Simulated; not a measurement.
## N on the 1x1 (100) surface of monoclinic ZrO2 (cut with top plane 2 O), one in a 1x1 cell, started at the site 'top O'

Host crystal: monoclinic ZrO2, with a band gap (PBE, scalar-relativistic without spin-orbit coupling).

Method: PBE (plane waves to 420 eV, PAW).

Set-up: 25 atoms, 9.4 Å thick at the start under the adsorbate (thin: gaps and levels are the slab's own); mesh 4x4x1; 0.01 eV smearing; dipole correction on; 12 atoms held, the rest relaxed; no symmetry held; spin-polarised, ending with about 1.0 μB a cell; orders that need a larger cell were not tried, no spin-orbit, no U, no dispersion correction. At the end it is bonded to O + Zr. In PBE it is, or lies within 0.03 eV of, the lowest of the starts that converged.

```json
{
 "energy of the end state, in which the adsorbate paired with a surface O atom, against ½ N2(g)": "3.44 eV",
 "gap_of_the_slab_on_its_k_mesh": "1.30 eV",
 "highest_filled_level_below_the_top_vacuum_level": "6.22 eV",
 "change_of_the_step_from_the_bottom_to_the_top_vacuum_level_against_the_clean_slab": "0.38 eV",
 "energy_released_by_relaxation": "2.06 eV",
 "height of the binding atom over the mean of the host atoms within 0.3 Å of the top one": "0.458 Å",
 "magnetic_moment_of_the_cell": "1.00 μB",
 "largest_move_of_a_host_atom": "0.46 Å",
 "caution": "the clean host was not checked against rearrangement in a larger or rattled cell",
 "note": "in the relaxation the adsorbate left its starting site by 1.6 Å",
 "cost": "about 70 core-minutes (a rough figure)"
}
```

A negative adsorption energy means that the adsorbate is more stable on the surface than in its reference.
